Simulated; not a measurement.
MgS (rock salt), cut as (110) film, 2 layers, bare; geometry relaxed with PBE. The relaxation kept the symmetry of its start, so a lower minimum of less symmetry isn't excluded. The in-plane lattice is held at the bulk value. The smallest surface cell admits no reconstruction. With PBE the gap on the k-mesh of the run is 2.20 eV. k-points: Γ-centred 5×7×1 mesh; occupations: Fermi-Dirac, 0.020 eV; spin polarisation not allowed. No spin-orbit coupling.

**Question.** What gap does HSE06 run with an electronic-structure code give on the same geometry and mesh?

**Answer.** 3.15 eV, wider by 0.95 eV.
